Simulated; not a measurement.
**A computed series for ZrO2: response to strain**

Base system: ZrO$_{2}$ (space group P4_2/nmc, No. 137; a = 3.6208 Å, c = 5.2843 Å). Axes: x, y, z lie along a, b, c of the conventional cell.

Strains are applied to the cell and any free atomic positions relax; under biaxial strain the out-of-plane vector relaxes too; under stress the whole cell relaxes.

All numbers come from Kohn–Sham DFT with the PBE functional, run with PAW and 420 eV plane waves, no spin-orbit coupling, earlier PAW set.

| variant | electron mass | band gap | smallest direct gap |
|---|---|---|---|
| base | 2.3 mₑ along c, 0.61 mₑ across (at Γ) | 4.04 eV | 4.14 eV |
| biaxial strain +1.13 %, plane normal [001], relaxed out of plane | 2.3 mₑ out of plane, 0.60 mₑ in plane (at Γ) | 3.83 eV | 3.97 eV |
| isotropic strain −1.53 % | 2.2 mₑ along c, 0.61 mₑ across (at Γ) | 4.14 eV | 4.22 eV |
| uniaxial strain ε_xx = −3.16 % | 2.3 mₑ along z, 0.64 mₑ across (at Γ) | 4.11 eV | 4.18 eV |
| uniaxial strain ε_zz = −2.19 % | 2.2 mₑ along z, 0.58 mₑ across (at Γ) | 3.88 eV | 4.00 eV |
| tensor shear ε_xz = +0.40 % | 2.3 mₑ along z, 0.61 mₑ across (at Γ) | 4.04 eV | 4.14 eV |
| uniaxial stress, 5 GPa compression along x | 2.3 mₑ along z, 0.63 mₑ across (at Γ) | 4.04 eV | 4.10 eV |

Masses are band curvatures over ±0.01 Å⁻¹ around the edge. Stability under load was not tested beyond the relaxation. This is not the structure that ZrO2 has at room temperature and ambient pressure.
